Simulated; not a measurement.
Start of a relaxation of TiN(111), N-ended-slab (7 atoms):

```xyz
7
Lattice="2.9840 0.0000 0.0000 -1.4920 2.5842 0.0000 0.0000 0.0000 25.3090" Properties=species:S:1:pos:R:3 pbc="T T T"
N      0.0000     1.7228     8.9999
Ti     1.4920     0.8614    10.2181
N      0.0000     0.0000    11.4363
Ti     0.0000     1.7228    12.6545
N      1.4920     0.8614    13.8727
Ti     0.0000     0.0000    15.0909
N      0.0000     1.7228    16.3091
```

The numbers are results of PBE+D3(BJ) (plane waves to 420 eV, PAW), not measurements. Spin–orbit coupling is left out; the runs are not spin-polarised. Its k-point mesh 18×18×1, Fermi–Dirac width 0.05 eV.

Held fixed: cell quantities c, alpha, beta; free forces relaxed under 0.01 eV/Å.

Question: What does it relax into, and how much energy is released?

Answer: The energy falls by 2.651 eV, and the end has space group P-3m1, which the start had and the run cannot lower.

```xyz
7
Lattice="3.0250 0.0000 0.0000 -1.5125 2.6197 0.0000 0.0000 0.0000 25.3090" Properties=species:S:1:pos:R:3 pbc="T T T"
N      0.0000     1.7465     9.2658
Ti     1.5125     0.8732    10.0215
N      0.0000     0.0000    11.5352
Ti     0.0000     1.7465    12.6545
N      1.5125     0.8732    13.7738
Ti     0.0000     0.0000    15.2875
N      0.0000     1.7465    16.0432
```
